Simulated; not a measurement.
Consider TiSi₂ (space group Cmcm, No. 63).

```
TiSi2
1.0
    1.77297    -6.78252     0.00000
    1.77297     6.78252     0.00000
    0.00000     0.00000     3.57969
Si Ti
4 2
Cartesian
  1.77297  -5.98000   2.68477
  1.77297   5.98000   0.89492
  1.77297   3.38747   2.68477
  1.77297  -3.38747   0.89492
  1.77297  -1.39992   2.68477
  1.77297   1.39992   0.89492
```

Cartesian axes are those of the cell as printed.

Level of theory: Kohn–Sham DFT with the PBE functional, run with PAW and 420 eV plane waves, no SOC, earlier PAW set.

Strains are applied to the cell and any free atomic positions relax; under biaxial strain the out-of-plane vector relaxes too.

One change was made to it. Results:

```csv
quantity,base,after
"pressure (mean of the normal stresses, compression positive)",0.0 GPa,-3.0 GPa
band gap,zero,zero
```

Name the change that was made.
(A) biaxial strain −1.55 %, plane normal [001], relaxed out of plane
(B) uniaxial strain ε_zz = −0.86 %
(C) strain tensor (xx, yy, zz, yz, xz, xy) = (−0.95, +0.13, −0.62, −0.16, −0.32, −0.31) %
(D) isotropic strain −1.48 %
(E) strain tensor (xx, yy, zz, yz, xz, xy) = (+1.88, +0.63, −0.03, −0.43, +0.74, −0.03) %

E, strain tensor (xx, yy, zz, yz, xz, xy) = (+1.88, +0.63, −0.03, −0.43, +0.74, −0.03) %. For comparison, the pressure in the other runs: uniaxial strain ε_zz = −0.86 % gives 1.4 GPa; biaxial strain −1.55 %, plane normal [001], relaxed out of plane gives 2.7 GPa; strain tensor (xx, yy, zz, yz, xz, xy) = (−0.95, +0.13, −0.62, −0.16, −0.32, −0.31) % gives 2.3 GPa; isotropic strain −1.48 % gives 6.6 GPa.

Without a gap, meshes like the base's 14×14×13 leave anisotropic stresses uncertain by several tenths of a GPa, and small strain energies with them. Whether these cells are dynamically stable was not tested. The final runs are not spin-polarised.
